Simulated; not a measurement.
Base system: Ge$_{2}$Sb$_{2}$Te$_{5}$ (space group P-3m1, No. 164; a = 4.224 Å, c = 16.872 Å).

Perturbation: every lattice vector is stretched by 1.42 %; the atoms relax in the strained cell.

Method: plane-wave PAW DFT at the PBEsol level (unnamed code 420 eV), no spin-orbit coupling, earlier PAW set.

Base, band edges from the VBM (valence, conduction): K -0.74, 0.58; H -1.41, 1.50; M -0.89, 0.29; L -0.62, 0.23; A -0.18, 0.36; Γ 0.00, 0.15 eV.

**Question.** Give the band edges at the high-symmetry points of the new zone, measured from its valence-band maximum.

**Answer.** 
| point | valence edge (eV) | conduction edge (eV) |
|---|---|---|
| Γ | 0.00 | 0.35 |
| M | -0.68 | 0.70 |
| K | -0.52 | 0.92 |
| A | -0.12 | 0.54 |
| L | -0.50 | 0.47 |
| H | -0.99 | 1.66 |

The gap is 0.33 eV, indirect, Γ → K–Γ (88 % along).

Spin-orbit coupling, missing from the scalar runs, can matter with Sb and Te. No phonon test of stability was made. The zero or small gap of Ge2Sb2Te5 can change with the level of theory.
